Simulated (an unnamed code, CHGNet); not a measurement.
For HgTe (P3₂21, No. 154, 6 atoms in the cell; start mp-1071269; a measured phase of this formula has another space group), the machine-learned potential CHGNet-r²SCAN (trained on r²SCAN data) gives:

lattice constant a: 4.607 Å
c axis length: 11.838 Å

### Question
What does PBE-D4 in the unnamed code (plane waves, PAW) give for the same quantities?

### Answer

- lattice constant a: 4.521 Å (falls by 1.9 %)
- lattice parameter c: 10.246 Å (decreases by 13 %)

Changes are worked out from the printed values.

Unless a cell is named, each level is at its own relaxed cell (CHGNet-r²SCAN 36.26, PBE-D4 30.22 Å³/atom).

Levels without +SOC leave out spin–orbit coupling, which shifts energies and cells of such heavy elements.

Caveats: the cell has another shape than the first-principles one, perhaps another minimum in the same group (CHGNet-r²SCAN); the relaxation could not lower the start's symmetry, so the cell can be a saddle point above a distorted one (CHGNet-r²SCAN, PBE-D4). The unnamed code's density-functional and Hartree–Fock values are scalar-relativistic unless marked +SOC, with PAW data made under PBE.

A start named mp-… is a Materials Project structure, which need not be a measured phase.

The unnamed code is a program for electronic structure.
